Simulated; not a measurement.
Worked example: self-consistent single point of GeTe (R3m, 2 atoms in the cell) in the unnamed code.

Computed with PBE, harder PAW files (source: dft) (plane waves; the unnamed code).

```
GeTe
1.0
    2.10078     1.21288     3.69006
   -2.10078     1.21288     3.69006
    0.00000    -2.42577     3.69006
Ge Te
1 1
Direct
  0.99675   0.99675   0.99675
  0.52878   0.52878   0.52878
```

Reference input (self-consistent single point, DFT, PBE, plane waves, default PAW files): basis.ecutwfc = 420 eV; kpoints.mp_grid.grid = 7 7 7; hamiltonian.xc = pbe; hamiltonian.pseudopotentials = {kind: paw} (the program's default PAW files); scf.occupations.method = fixed. This run's input differs from it in these lines:

Unnamed-code input:
```diff
@@ -10,3 +10,3 @@
 basis:
-  ecutwfc: 420.0
+  ecutwfc: 695.0
 kpoints:
@@ -15,3 +15,3 @@
   xc: pbe
-  pseudopotentials: { kind: paw }
+  pseudopotentials: { kind: paw, source: dft }
 scf:
```

Log, with long lists cut:

```
SCF iter   1: F=—  HF=-11281.774731 eV  |F-HF|=—  |Δ(HF+E_count)|=         —  Δρ=1.38e-2  dr2=8.46e-2  ethr=3.10e-3  ⟨swp⟩=5.0  Hψ=3407  notcnv=0  defer=76
all-band conjugate gradients solve this SCF's bands
preconditioner: auto → none
SCF iter   2: F=—  HF=-11281.772399 eV  |F-HF|=—  |Δ(HF+E_count)|=   2.33e-3  Δρ=6.70e-3  dr2=1.94e-2  ethr=2.82e-4  ⟨swp⟩=3.3  Hψ=1844  notcnv=0  defer=85
SCF iter   3: F=—  HF=-11281.775654 eV  |F-HF|=—  |Δ(HF+E_count)|=   3.26e-3  Δρ=2.07e-3  dr2=5.64e-3  ethr=6.47e-5  ⟨swp⟩=2.7  Hψ=1284  notcnv=0  defer=87
SCF iter   4: F=—  HF=-11281.774003 eV  |F-HF|=—  |Δ(HF+E_count)|=   1.65e-3  Δρ=3.58e-4  dr2=4.92e-5  ethr=1.88e-5  ⟨swp⟩=3.2  Hψ=1388  notcnv=0  defer=86
SCF iter   5: F=—  HF=-11281.774035 eV  |F-HF|=—  |Δ(HF+E_count)|=   3.19e-5  Δρ=1.65e-4  dr2=6.41e-6  ethr=1.64e-7  ⟨swp⟩=2.8  Hψ=1704  notcnv=0  defer=86
SCF iter   6: F=—  HF=-11281.774036 eV  |F-HF|=—  |Δ(HF+E_count)|=   1.36e-6  Δρ=3.11e-5  dr2=4.76e-7  ethr=2.14e-8  ⟨swp⟩=2.6  Hψ=1776  notcnv=0  defer=86
SCF iter   7: F=-11281.774036 eV  HF=-11281.774036 eV  |F-HF|=2.41e-9  |Δ(HF+E_count)|=   1.98e-7  Δρ=7.55e-6  dr2=2.05e-8  ethr=3.33e-10  ⟨swp⟩=11.9  Hψ=6253  notcnv=0
SCF 1 converged in 7 iterations: F = -11281.774036 eV  dr2 = 2.05e-8
Free energy (F): -11281.774036 eV
Internal energy: -11281.774036 eV  (E = F + TS)
E sigma→0 (E₀):  -11281.774036 eV
Fermi energy:    9.531059 eV
--- Forces (eV/Å), atoms counted from 1 ---
  atom   1  Ge     0.00000000     0.00000000    -0.05063020
  atom   2  Te    -0.00000000    -0.00000000     0.05062395
--- Stress (GPa, compression-positive) ---
        0.307585      -0.000000       0.000000
        0.000000       0.307585       0.000000
        0.000000       0.000000      -0.478137
  P = ⅓ Tr σ = 0.0457 GPa (0.457 kbar)
  The stress holds the Pulay correction. Without it, at fixed plane waves, as pw.x and ABINIT print it: P = -0.3338 GPa
```

The run converged in 7 iterations. Against the reference run the pressure moves little (0.03 to 0.05 GPa), the largest force hardly changes (0.052 to 0.051 eV/Å) and the gap on the mesh hardly changes (0.721 to 0.720 eV).

The starting cell comes from a database of computed structures (which also holds hypothetical and non-ambient phases and stackings), without a prior relaxation at this level. Its lattice was rescaled by up to half a per cent. One atom was moved a little off its site on purpose. Spin-orbit coupling is off. The unnamed code's pressure includes its estimate of the finite-basis (Pulay) stress. The cutoff lies below the one recommended for these files.
